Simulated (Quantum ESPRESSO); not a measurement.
σyy against uniaxial strain in diamond-structure Si (space group 227): C12 (Quantum ESPRESSO, PBE)

```
CELL_PARAMETERS angstrom
      0.00000     2.73388     2.73388
      2.69287     0.00000     2.73388
      2.69287     2.73388     0.00000
ATOMIC_POSITIONS crystal
  Si 0.50000 0.50000 0.50000
  Si 0.75000 0.75000 0.75000
```

Computed with PBE, GBRV 1.5 ultrasoft (PBE) pseudopotentials (plane waves; Quantum ESPRESSO). Settings: ecutwfc = 52 Ry; ecutrho = 260 Ry; occupations = smearing; smearing = fd; degauss = 0.000734986 Ry; potentials = {Si: si_pbe_v1.uspp.F.UPF}; K_POINTS = automatic 12 12 12 0 0 0; conv_thr = 1e-10 Ry; mixing_beta = 0.4. The cell above is the first row's. The rows stretch one cube axis (x) by the strain ε and hold the other two. Stress is positive in tension. In all rows fractional positions and the k mesh are held.

```csv
ε (%),σyy (GPa)
-1.5,?
-1.0,-0.58
-0.5,-0.28
0.0,0.01
0.5,0.28
1.0,0.55
1.5,0.80
2.0,1.05
```

Task: Fit σyy against ε with a parabola, and predict the withheld value at ε = -1.5.

Result: Least squares gives σyy = 0.006 + 0.5636·ε - 0.0214·ε². Residuals (row less fit): -0.001, 0.001, 0.004, -0.002, 0.002, -0.003, 0.002; standard error 0.003 (degrees of freedom: 4). The slope at ε = 0, 0.5636 GPa per cent, gives C12 ≈ 100 × 0.5636 = 56 GPa, for the static lattice. At the withheld row, σyy = 0.006 + 0.5636 × (-1.5) - 0.0214 × (-1.5)² = -0.888 GPa. The calculation gives -0.90 GPa, 0.012 GPa below the prediction (0.6 % of the range of σyy in the table). The row lies outside the fitted rows, so this is an extrapolation. From the scatter of the fitted rows alone, a prediction at this place has a standard error of 0.006 GPa, so the miss is 2.0 times that.

Carrying the step between the two nearest rows on in a straight line would have given -0.88, off by 0.02; series whose last step already gives the withheld value aren't shown. The reference cell has the volume at which an earlier scan in this program and functional put its minimum by a fit. The runs keep the symmetry of the cell, so they don't test it for distortions. The unstrained cell stands at a pressure of -0.01 GPa, and the constants belong to that pressure. By symmetry this strain leaves no force on the atoms; the largest in the rows is 0.000 eV/Å. Cutoffs and mesh are single choices, not tested for convergence of this quantity. Series with a scatter that would blur these digits, or in which a gap closes, are not shown. Strain series were run only where this level's volume lies within 10 % of a first guess from the measured size.
